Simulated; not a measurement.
Short convergence ladders for LaB₆ (P4mm, 7 atoms in the cell)

```
LaB6
1.0
    4.14752     0.00000     0.00000
    0.00000     4.14752     0.00000
    0.00000     0.00000     4.14752
La B
1 6
Direct
  0.00000   0.00000   0.01205
  0.80100   0.50000   0.50000
  0.50000   0.19900   0.50000
  0.50000   0.80100   0.50000
  0.19900   0.50000   0.50000
  0.50000   0.50000   0.80100
  0.50000   0.50000   0.19900
```

Base method: PBE, PAW files (plane waves).

Base settings: basis.ecutwfc = 420 eV; kpoints.mp_grid.grid = 8 8 8; hamiltonian.xc = pbe; hamiltonian.pseudopotentials = {kind: paw} (the program's default PAW files); scf.occupations.method = fermi_dirac; scf.occupations.width = 0.1 eV.

The count of work is k-points × plane waves × bands × iterations; it is no time. 

**The k-point mesh at a smearing width of 0.05 eV**

In this ladder: scf.occupations.width = 0.05 eV.

The second cell is the first with its lattice scaled by 0.98.

Only quantities that move along the ladder and can be compared are tabulated.

```tsv
kpoints.mp_grid.grid	free energy less the last step's (meV/atom)	energy of the compressed cell less the first (meV/atom)	pressure (GPa)	largest difference of a force vector from the last step's (eV/Å)	count of work / last
3 3 3	26.95	27.28	1.50	0.106	0.012
4 4 4	7.52	25.31	0.98	0.056	0.033
5 5 5	2.46	24.80	0.84	0.005	0.033
6 6 6	0.52	24.82	0.83	0.011	0.073
7 7 7	2.19	25.08	0.90	0.013	0.073
9 9 9	0.13	24.87	0.85	0.005	0.14
11 11 11	-0.55	24.80	0.83	0.003	0.23
16 16 16	0.07	24.87	0.85	0.001	0.74
19 19 19	0.00	24.85	0.84	0.000	1.0
```

Coarsest kpoints.mp_grid.grid that holds the free energy within 2 meV/atom of the last step, with all finer ones: 9 9 9, at 0.14 of the last step's count of work; the step before is off by 2.2 meV/atom.

Coarsest kpoints.mp_grid.grid that holds the pressure within 0.05 GPa of the last step, with all finer ones: 9 9 9, at 0.14 of the last step's count of work; the step before is off by 0.06 GPa.

Coarsest kpoints.mp_grid.grid that holds the energy of the compressed cell less the first within 1 meV/atom of the last step, with all finer ones: 4 4 4, at 0.033 of the last step's count of work; the step before is off by 2.4 meV/atom.

The energy difference between the two cells stays within 1 meV/atom of the last step's from 4 4 4 on, the total only from 9 9 9 on: much of the error is common to both cells and cancels.

**The width of Gaussian smearing**

In this ladder: kpoints.mp_grid.grid = 13 13 13; scf.occupations.method = gaussian.

Narrow widths need finer meshes than wide ones, so the last steps can hold mesh noise.

Only quantities that move along the ladder and can be compared are tabulated; pressure and forces are left out, as mesh noise rules them at narrow widths.

```csv
scf.occupations.width,free energy less the last step's (meV/atom),energy extrapolated to zero width less the last step's (meV/atom)
1 eV,-33.04,1.64
0.5 eV,-7.95,0.06
0.3 eV,-2.78,0.04
0.2 eV,-1.17,0.03
0.1 eV,-0.22,-0.01
0.05 eV,0.00,0.00
```

Widest scf.occupations.width that holds the energy extrapolated to zero width within 0.5 meV/atom of the last step, with all finer ones: 0.5 eV; the step before is off by 1.6 meV/atom.

Widest scf.occupations.width that holds the free energy within 5 meV/atom of the last step, with all finer ones: 0.3 eV; the step before is off by 7.9 meV/atom.

The extrapolation to zero width removes most of the smearing's effect on the energy.

On the base run: the starting cell has typed, rounded lattice constants, without a prior relaxation at this level. Its lattice was rescaled by up to half a per cent. One atom was moved a little off its site on purpose. The program's pressure includes its estimate of the finite-basis (Pulay) stress.

Left out of this page: 2 runs of the series outside the window shown, repeating another row's setting, or not comparable.

Keys are those of the program.
